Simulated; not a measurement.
Start of a relaxation of (SiC)4/(ZnO)4 wurtzite (10-10) superlattice on SiC (SiC held in this type, which need not be the stable form):

```xyz
32
Lattice="3.0919 0.0000 0.0000 0.0000 5.0742 0.0000 0.0000 0.0000 22.5377" Properties=species:S:1:pos:R:3 pbc="T T T"
Si     0.0000     0.0000     0.0000
C      0.0000     1.9079     0.0000
Si     1.5460     2.5371     0.8926
C      1.5460     4.4450     0.8926
Si     1.5460     0.0000     2.6777
C      1.5460     1.9079     2.6777
Si     0.0000     2.5371     3.5702
C      0.0000     4.4450     3.5702
Si     0.0000     0.0000     5.3553
C      0.0000     1.9079     5.3553
Si     1.5460     2.5371     6.2479
C      1.5460     4.4450     6.2479
Si     1.5460     0.0000     8.0330
C      1.5460     1.9079     8.0330
Si     0.0000     2.5371     8.9256
C      0.0000     4.4450     8.9256
Zn     0.0000     0.0000    10.8037
O      0.0000     1.9079    10.8037
Zn     1.5460     2.5371    11.7893
O      1.5460     4.4450    11.7893
Zn     1.5460     0.0000    13.7605
O      1.5460     1.9079    13.7605
Zn     0.0000     2.5371    14.7461
O      0.0000     4.4450    14.7461
Zn     0.0000     0.0000    16.7172
O      0.0000     1.9079    16.7172
Zn     1.5460     2.5371    17.7028
O      1.5460     4.4450    17.7028
Zn     1.5460     0.0000    19.6740
O      1.5460     1.9079    19.6740
Zn     0.0000     2.5371    20.6595
O      0.0000     4.4450    20.6595
```

All values below come from PBE (plane waves to 420 eV, PAW). No spin–orbit coupling. Its k-point mesh 8×5×1, Fermi–Dirac width 0.01 eV.

Held fixed: cell quantities a, b, angles; free forces relaxed under 0.02 eV/Å.

**Question.** What does it relax into, and how much energy is released?

**Answer.** The energy falls by 1.762 eV, and the end has space group Pmc2_1, which the start had and the run cannot lower.

```xyz
32
Lattice="3.0919 0.0000 0.0000 0.0000 5.0742 0.0000 0.0000 0.0000 22.5996" Properties=species:S:1:pos:R:3 pbc="T T T"
Si     0.0000    -0.0491     0.0409
C      0.0000     1.7901     0.1049
Si     1.5460     2.4302     0.9214
C      1.5460     4.3368     0.8592
Si     1.5460    -0.0878     2.6741
C      1.5460     1.8158     2.7212
Si     0.0000     2.4424     3.6000
C      0.0000     4.3505     3.5572
Si     0.0000    -0.0948     5.3501
C      0.0000     1.8134     5.3928
Si     1.5460     2.4493     6.2760
C      1.5460     4.3529     6.2289
Si     1.5460    -0.1069     8.0287
C      1.5460     1.7997     8.0909
Si     0.0000     2.4880     8.9092
C      0.0000     4.3272     8.8452
Zn     0.0000    -0.0617    10.7024
O      0.0000     2.0254    10.6040
Zn     1.5460     2.6229    11.7805
O      1.5460     4.5952    11.9107
Zn     1.5460     0.0733    13.7776
O      1.5460     2.0607    13.6590
Zn     0.0000     2.6174    14.7771
O      0.0000     4.5980    14.8855
Zn     0.0000     0.0803    16.7725
O      0.0000     2.0609    16.6642
Zn     1.5460     2.6104    17.7720
O      1.5460     4.5978    17.8906
Zn     1.5460     0.0858    19.7692
O      1.5460     2.0581    19.6389
Zn     0.0000     2.4754    20.8473
O      0.0000     4.5625    20.9456
```
